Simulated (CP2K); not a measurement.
Several settings converged on a (001) slab of MgO (cut from a parent of space group no. 225; 8 atoms in the cell)

```yaml
crystal:
  lattice:
    - [2.96799, 0.00000, 0.00000]
    - [-2.96799, 2.96799, 0.00000]
    - [0.00000, 0.00000, 20.29598]
  atoms:
    - { symbol: Mg, position: [0.00000, 0.00000, 0.44830] }
    - { symbol: Mg, position: [0.00000, 0.50000, 0.34490] }
    - { symbol: Mg, position: [0.00000, 0.00000, 0.65510] }
    - { symbol: Mg, position: [0.00000, 0.50000, 0.55171] }
    - { symbol: O, position: [0.00000, 0.50000, 0.44830] }
    - { symbol: O, position: [0.00000, 0.00000, 0.34490] }
    - { symbol: O, position: [0.00000, 0.50000, 0.65510] }
    - { symbol: O, position: [0.00000, 0.00000, 0.55171] }
```

Base method: PBE, GPW, DZVP-MOLOPT-SR-GTH basis, GTH-PBE potentials (GTH_POTENTIALS) in CP2K 2026.2.

Base settings: CUTOFF = 1000 Ry; REL_CUTOFF = 50 Ry; SMEAR/METHOD = FERMI_DIRAC; ELECTRONIC_TEMPERATURE = 232.09 K; KPOINTS/SCHEME = MONKHORST-PACK 5 5 1; XC_FUNCTIONAL = PBE; Mg/BASIS_SET = DZVP-MOLOPT-SR-GTH-q10; Mg/POTENTIAL = GTH-PBE-q10; O/BASIS_SET = DZVP-MOLOPT-SR-GTH-q6; O/POTENTIAL = GTH-PBE-q6.

Core times come from one kind of shared machine, to one figure; runs under 30 s give none.

**The vacuum**

The mesh stays at the base's, so the ladder's end is converged at best in this setting alone.

Only quantities that move along the ladder and can be compared are tabulated; forces are left out, as grid noise moves with the cell.

```csv
vacuum between outermost atoms (Å),free energy less the last step's (meV/atom),gap on the mesh (eV),core time / last (rough)
3.0,-51.17,3.649,0.3
5.0,-4.33,3.055,0.5
14.0,-1.49,3.650,0.4
30.0,0.00,3.652,1
```

Smallest vacuum between outermost atoms (Å) that holds the free energy within 5 meV/atom of the last step, with all finer ones: 5.0; the step before is off by 51 meV/atom. The pass at 5.0 Å isn't firm: grid noise moves the free energy too, and likely makes up the 1.49 meV/atom between 14.0 and 30.0 Å, which is more than the margin by which 5.0 Å passes.

Smallest vacuum between outermost atoms (Å) that holds the gap on the mesh within 0.05 eV of the last step, with all finer ones: 14.0, at about 0.4 of the last step's time; the step before is off by 0.60 eV.

**The depth of the slab**

On a (001) slab of MgO (cut from a parent of space group no. 225; 4 atoms in the cell), and deeper slabs.

The mesh stays at the base's, so the ladder's end is converged at best in this setting alone.

Only quantities that move along the ladder and can be compared are tabulated; forces are left out, as grid noise moves with the cell.

| atoms | gap on the mesh (eV) | core time / last (rough) |
|---|---|---|
| 4 | 3.424 | 0.4 |
| 8 | 3.650 | 0.4 |
| 20 | 3.759 | 1 |

Smallest size that holds the gap on the mesh within 0.1 eV: not settled: the last two steps still differ by 0.11 eV, over half the tolerance, so the ladder does not show it.

On the base run: the starting cell has typed, rounded lattice constants, without a prior relaxation at this level. The slab is cut from that crystal, and its faces are unrelaxed. Its lattice was rescaled by up to half a per cent. Spin polarisation is off, though cut faces can carry moments; a gap of a slab can lie between surface states. Values carry the incompleteness of an atom-centred basis.
